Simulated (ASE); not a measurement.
V3Si (A15 type), cell V48Si16, with the crystal as the starting point [in the run: mean temperature 301 K (target 300 K); density 5.75 g/cm³]; MD at a mean temperature of 301 K and a mean pressure of 0.0 GPa, 3.0 ps sampled (in preparation the cell's shape was held).

**Question.** What is the computed mean vibrational (phonon) frequency; list of vibrational (phonon) peaks (above a quarter of the tallest; of peaks within two resolution widths the taller alone) (the machine-learned potential CHGNet 0.3.0 in ASE)?

**Answer.** 
mean vibrational (phonon) frequency: 6.2 THz
list of vibrational (phonon) peaks (above a quarter of the tallest; of peaks within two resolution widths the taller alone): 5.8, 8.6 THz (resolution 0.7 THz)
